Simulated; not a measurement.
## Response to strain in Pt

Consider Pt in the fcc (Cu type) structure (space group Fm-3m, No. 225; a = 3.9721 Å; relaxed with 0.1 eV smearing). Axes: x, y, z lie along the cube axes.

Strains are applied to the cell and any free atomic positions relax; under biaxial strain the out-of-plane vector relaxes too; under stress the whole cell relaxes.

The values are results of PBE/PAW, no spin-orbit coupling, not measurements.

Notes on the quantities. pressure: mean of the normal stresses, compression positive; energy relative to the base: free energy F.

| variant | pressure | space group | energy relative to the base | shortest interatomic distance |
|---|---|---|---|---|
| base | 0.0 GPa | Fm-3m (No. 225) | 0 meV/atom | 2.809 Å |
| biaxial strain −4.02 %, plane normal [001], relaxed out of plane | … | I4/mmm (No. 139) | +45 meV/atom | 2.696 Å |
| biaxial strain −2.48 %, plane normal [111], relaxed out of plane | 6.2 GPa | R-3m (No. 166) | +21 meV/atom | 2.739 Å |
| isotropic strain +2.20 % | -13.4 GPa | Fm-3m (No. 225) | … | 2.870 Å |
| tensor shear ε_xz = −3.25 % | 1.1 GPa | Immm (No. 71) | +16 meV/atom | 2.717 Å |
| uniaxial stress, 3 GPa tension along x | – | I4/mmm (No. 139) | +3.2 meV/atom | 2.784 Å |

Q: Complete the table.

A: 
- biaxial strain −4.02 %, plane normal [001], relaxed out of plane, pressure: 8.3 GPa
- isotropic strain +2.20 %, energy relative to the base: +48 meV/atom

Beyond what the load breaks, stability against distortions was not tested. The final runs are not spin-polarised. Pt lies near a magnetic instability that expansion can trigger; it was not tested.
